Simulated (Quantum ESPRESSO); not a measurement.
## Input and output of a self-consistent single point for Mg3Al2Cu4 (P-1, 18 atoms in the cell) (Quantum ESPRESSO)

Level of theory: PBEsol, SSSP 1.1.2 efficiency (PBE) pseudopotentials (plane waves; Quantum ESPRESSO 7.5).

Input:

```fortran
&CONTROL
   calculation = 'scf',
   prefix = 'mg3(alcu2)2',
   outdir = './tmp',
   pseudo_dir = './',
   tprnfor = .true.,
   tstress = .true.,
/
&SYSTEM
   ibrav = 0,
   celldm(1) = 9.478469399,
   nat = 18,
   ntyp = 3,
   ecutwfc = 50,
   ecutrho = 400,
   occupations = 'smearing',
   smearing = 'cold',
   degauss = 0.0099958,
   input_dft = 'pbesol',
/
&ELECTRONS
   conv_thr = 1.0e-11,
/
ATOMIC_SPECIES
Mg    24.3050  Mg.pbe-n-kjpaw_psl.0.3.0.UPF
Al    26.9815  Al.pbe-n-kjpaw_psl.1.0.0.UPF
Cu    63.5460  Cu_pbe_v1.2.uspp.F.UPF
ATOMIC_POSITIONS {crystal}
Mg    0.668770000    0.664120000    0.709950000
Mg    0.331230000    0.335880000    0.290050000
Mg    0.001010000    0.001440000    0.373150000
Mg    0.998990000    0.998560000    0.626850000
Mg    0.334420000    0.333700000    0.041520000
Mg    0.665580000    0.666300000    0.958480000
Al    0.500000000    0.500000000    0.500000000
Al    0.833130000    0.833490000    0.166620000
Al    0.166870000    0.166510000    0.833380000
Al    0.500000000    0.000000000    0.500000000
Cu    0.833610000    0.333260000    0.166940000
Cu    0.166390000    0.666740000    0.833060000
Cu    0.665310000    0.668280000    0.333280000
Cu    0.334690000    0.331720000    0.666720000
Cu    0.000000000    0.000000000    0.000000000
Cu    0.000000000    0.500000000    0.500000000
Cu    0.333520000    0.833320000    0.166890000
Cu    0.666480000    0.166680000    0.833110000
K_POINTS {automatic}
4 4 2  0 0 0
CELL_PARAMETERS {alat}
   1.000000000     0.000000000     0.000000000
   0.492516234     0.879674388     0.000000000
   0.050510089     0.003488583     2.490843716
```

Output, abridged:

```
     file Mg.pbe-n-kjpaw_psl.0.3.0.UPF: wavefunction(s)  3S renormalized
     file Al.pbe-n-kjpaw_psl.1.0.0.UPF: wavefunction(s)  3S 3P renormalized

     Message from routine setup:
     using ibrav=0 with symmetry is DISCOURAGED, use correct ibrav instead
     G-vector sticks info
     --------------------
     sticks:   dense  smooth     PW     G-vecs:    dense   smooth      PW
     Sum        2521    1259    363               252115    89151   13795

     bravais-lattice index     =            0
     lattice parameter (alat)  =       9.4785  a.u.
     unit-cell volume          =    1865.8772 (a.u.)^3
     number of atoms/cell      =           18
     number of atomic types    =            3
     number of electrons       =       176.00
     number of Kohn-Sham states=          106
     kinetic-energy cutoff     =      50.0000  Ry
     charge density cutoff     =     400.0000  Ry
     scf convergence threshold =      1.0E-11
     mixing beta               =       0.7000
     number of iterations used =            8  plain     mixing
     Exchange-correlation= PBESOL
                           (   1   4  10   8   0   0   0)

     crystal axes: (cart. coord. in units of alat)
               a(1) = (   1.000000   0.000000   0.000000 )
               a(2) = (   0.492516   0.879674   0.000000 )
               a(3) = (   0.050510   0.003489   2.490844 )

     reciprocal axes: (cart. coord. in units 2 pi/alat)
               b(1) = (  1.000000 -0.559885 -0.019494 )
               b(2) = (  0.000000  1.136784 -0.001592 )
               b(3) = (  0.000000  0.000000  0.401470 )

     ./Mg.pbe-n-kjpaw_psl.0.3.0.UPF
     Pseudo is Projector augmented-wave + core cor, Zval =  2.0
     Shape of augmentation charge: PSQ
     Using radial grid of 1129 points,  4 beta functions with:
     Q(r) pseudized with 0 coefficients

     ./Al.pbe-n-kjpaw_psl.1.0.0.UPF
     Pseudo is Projector augmented-wave + core cor, Zval =  3.0
   [... lines left out ...]
        11        Cu     tau(  11) = (   1.0061781   0.2937427   0.4158214  )
        12        Cu     tau(  12) = (   0.5368482   0.5894203   2.0750223  )
        13        Cu     tau(  13) = (   1.0112828   0.5890315   0.8301484  )
        14        Cu     tau(  14) = (   0.5317436   0.2941315   1.6606953  )
        15        Cu     tau(  15) = (   0.0000000   0.0000000   0.0000000  )
        16        Cu     tau(  16) = (   0.2715132   0.4415815   1.2454219  )
        17        Cu     tau(  17) = (   0.7523733   0.7336325   0.4156969  )
        18        Cu     tau(  18) = (   0.7906531   0.1495305   2.0751468  )

     number of k points=    20  Marzari-Vanderbilt smearing, width (Ry)=  0.0100
                       cart. coord. in units 2pi/alat
        k(    1) = (   0.0000000   0.0000000   0.0000000), wk =   0.0625000
        k(    2) = (   0.0000000   0.0000000  -0.2007352), wk =   0.0625000
        k(    3) = (   0.0000000   0.2841961  -0.0003980), wk =   0.1250000
   [... 17 lines left out ...]

     Dense  grid:   252115 G-vectors     FFT dimensions: (  64,  64, 160)

     Smooth grid:    89151 G-vectors     FFT dimensions: (  45,  45, 108)

     Initial potential from superposition of free atoms

     starting charge     167.9853, renormalised to     176.0000
     Self-consistent Calculation

     iteration #  1     ecut=    50.00 Ry     beta= 0.70
     Davidson diagonalization with overlap
     ethr =  1.00E-02,  avg # of iterations =  3.3

     total energy              =   -3502.70855806 Ry
     estimated scf accuracy    <      97.52865998 Ry

     iteration #  2     ecut=    50.00 Ry     beta= 0.70
     Davidson diagonalization with overlap
     ethr =  1.00E-02,  avg # of iterations =  4.7

     total energy              =   -3546.14055295 Ry
     estimated scf accuracy    <     395.55582329 Ry

     iteration #  3     ecut=    50.00 Ry     beta= 0.70
     Davidson diagonalization with overlap
     ethr =  1.00E-02,  avg # of iterations =  7.0

     total energy              =   -3573.84663989 Ry
     estimated scf accuracy    <     174.56268791 Ry

   [... 21 blocks of this kind left out ...]

     iteration # 25     ecut=    50.00 Ry     beta= 0.70
     Davidson diagonalization with overlap
     ethr =  1.00E-13,  avg # of iterations =  8.2

     total energy              =   -3578.14547123 Ry
     estimated scf accuracy    <          2.2E-11 Ry

     iteration # 26     ecut=    50.00 Ry     beta= 0.70
     Davidson diagonalization with overlap
     ethr =  1.00E-13,  avg # of iterations =  1.1
     End of self-consistent calculation

          k = 0.0000 0.0000 0.0000 ( 11159 PWs)   bands (ev):

  -104.1190-103.8877-103.8876-103.6537-103.6537-103.6237-103.6234-103.6140
   -61.6038 -61.5037 -61.4170 -61.3517 -61.3507 -61.2588 -61.2587 -61.2243
   -61.2231 -61.1315 -61.1300 -61.0962 -61.0936 -61.0842 -61.0132 -61.0100
   -61.0094 -61.0079 -60.9872 -60.9784 -60.9663 -60.9583 -60.9569 -60.9503
    -0.4086   0.5985   0.8817   3.5479   3.7748   4.5076   4.6209   4.7465
     4.7957   4.9324   5.0326   5.1163   5.2680   5.2747   5.2975   5.3363
     5.3884   5.4234   5.4427   5.4976   5.5514   5.5522   5.5819   5.5914
     5.6543   5.7772   5.8225   5.8983   6.0637   6.0801   6.0946   6.1800
     6.1803   6.1949   6.2273   6.2509   6.4674   6.5054   6.5232   6.5979
     6.6670   6.6703   6.7119   6.7828   6.8524   7.0780   7.6000   7.6528
     7.9445   7.9935   8.1339   8.1436   8.3274   8.3894   8.9849   9.0016
     9.3452   9.6305   9.8394  10.0246  10.3112  10.4798  10.6210  10.8789
    11.1743  11.3057  11.4241  11.9974  12.1844  12.3738  12.4167  12.6389
    13.2705  13.3311

          k = 0.0000 0.0000-0.2007 ( 11160 PWs)   bands (ev):

  -104.1190-103.8877-103.8876-103.6537-103.6537-103.6237-103.6234-103.6140
   -61.6038 -61.5037 -61.4170 -61.3517 -61.3507 -61.2588 -61.2587 -61.2243
   -61.2231 -61.1315 -61.1300 -61.0962 -61.0936 -61.0842 -61.0132 -61.0100
   -61.0094 -61.0079 -60.9871 -60.9784 -60.9663 -60.9583 -60.9569 -60.9503
    -0.3601   0.2841   1.3519   2.7524   4.4320   4.4900   4.6316   4.7355
     4.8700   4.9677   5.0592   5.1922   5.2073   5.2740   5.2958   5.3468
     5.3898   5.4184   5.4214   5.4652   5.5414   5.5990   5.6169   5.6706
     5.7395   5.7475   5.8595   5.8757   5.8960   5.9180   6.1735   6.1810
     6.1933   6.2297   6.2784   6.3495   6.4807   6.4825   6.5198   6.6641
     6.6710   6.6906   6.7513   6.7695   6.8402   6.9980   7.0831   7.7055
     7.8390   7.9190   8.0021   8.2668   8.3514   8.3999   8.9169   8.9631
     9.0826  10.1007  10.1344  10.2677  10.3736  10.4826  10.5725  10.8727
    11.1352  11.2219  11.2628  11.4623  12.0400  12.5464  12.6091  13.2187
    13.6696  13.6901
   [... lines left out ...]
     the Fermi energy is     9.1418 ev
!    total energy              =   -3578.14547123 Ry
   [... lines left out ...]
     atom    6 type  1   force =    -0.00001342    0.00035013    0.00025936
     atom    7 type  2   force =     0.00000000    0.00000000    0.00000000
     atom    8 type  2   force =    -0.00005642    0.00057654   -0.00283691
     atom    9 type  2   force =     0.00005642   -0.00057654    0.00283691
     atom   10 type  2   force =     0.00000000    0.00000000    0.00000000
     atom   11 type  3   force =     0.00007526   -0.00009379   -0.00171063
     atom   12 type  3   force =    -0.00007526    0.00009379    0.00171063
     atom   13 type  3   force =     0.00009633   -0.00051495    0.00124937
     atom   14 type  3   force =    -0.00009633    0.00051495   -0.00124937
     atom   15 type  3   force =     0.00000000    0.00000000    0.00000000
     atom   16 type  3   force =     0.00000000    0.00000000    0.00000000
     atom   17 type  3   force =    -0.00006042    0.00044207   -0.00074136
     atom   18 type  3   force =     0.00006042   -0.00044207    0.00074136

     Total force =     0.022140     Total SCF correction =     0.000012

          total   stress  (Ry/bohr**3)                   (kbar)     P=      -34.92
  -0.00024571   0.00003686  -0.00002623          -36.15        5.42       -3.86
   0.00003686  -0.00022367  -0.00000004            5.42      -32.90       -0.01
  -0.00002623  -0.00000004  -0.00024283           -3.86       -0.01      -35.72

   JOB DONE.
```

The run converged in 26 iterations.

The starting cell comes from a database of computed structures (which also holds hypothetical and non-ambient phases and stackings), without a prior relaxation at this level. Spin polarisation is off. With a pressure of about -3 GPa the cell is away from its equilibrium volume at this level. The off-diagonal (shear) stresses shouldn't be relied on: they are subject to a known fault with PAW files in this code.

Cost on one core of a shared machine: roughly 40 min.
